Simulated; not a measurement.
## A computed series for SnO: response to strain and stress

The reference is SnO in the litharge type structure (space group P4/nmm, No. 129; a = 3.8371 Å, c = 4.7586 Å). Axes: x, y, z lie along a, b, c of the conventional cell.

Atoms relax in every strained cell; under biaxial strain the out-of-plane vector relaxes, under stress the whole cell.

All numbers come from PBE-D3(BJ), no spin-orbit coupling.

Task: Only one of these keeps the space group of the base. Which?
A) uniaxial strain ε_yy = +4.26 %
B) isotropic strain +5.69 %
C) 5 GPa uniaxial tension along x
D) 3 GPa uniaxial compression along x
E) 2 GPa uniaxial compression along x

Result: B, isotropic strain +5.69 %. Computed: 3 GPa uniaxial compression along x: Pmmn (No. 59); 2 GPa uniaxial compression along x: Pmmn (No. 59); isotropic strain +5.69 %: P4/nmm (No. 129); 5 GPa uniaxial tension along x: Pmmn (No. 59); uniaxial strain ε_yy = +4.26 %: Pmmn (No. 59)

Relaxations keep the symmetry that start and load share; stability was not tested. So far from ambient conditions the real material may have changed phase.
